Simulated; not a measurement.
## ZnSe under a change: uniaxial strain ε_zz = −1.50 %

The reference is ZnSe in the zinc blende structure (space group F-43m, No. 216; a = 5.733 Å). Axes: x, y, z lie along the cube axes.

It is then changed as follows: uniaxial strain ε_zz = −1.50 %, all other strain components held at zero; the atoms relax in the strained cell.

The values are results of PBE, no spin-orbit coupling, not measurements. Γ-centred 10×10×10 mesh, Fermi–Dirac width 0.05 eV.

The volume per atom falls by 0.35 Å³, from 23.55 Å³ to 23.20 Å³ and the energy grows by 1.3 meV/atom. The pressure (mean of the normal stresses, compression positive) goes from zero to 0.88 GPa and the band gap goes up by 0.023 eV, from 1.15 eV to 1.18 eV. The gap character remains direct at Γ and the electron mass becomes 0.092 mₑ (at Γ) (base: 0.090 mₑ (at Γ)). The hole mass comes out as 0.096 mₑ along z, 0.61 mₑ across (at Γ) and the valence-band top at Γ (three highest levels, from the VBM) goes from 0.00, 0.00, 0.00 eV to 0.00, -0.05, -0.05 eV. The valley order (the lowest conduction-band minima on the path, energy above the VBM, named in the base's zone) changes from Γ 1.15 eV; L along ⟨111⟩ 2.49 eV to Γ 1.18 eV; L along [1-11] 2.47 eV and the stress (xx, yy, zz, yz, xz, xy; compression positive) is (0.71, 0.71, 1.21, 0.00, 0.00, 0.00) GPa.

Masses are band curvatures over ±0.01 Å⁻¹ around the edge. No phonon test of stability was made. Labels are those of the standard path for the cell's own space group.
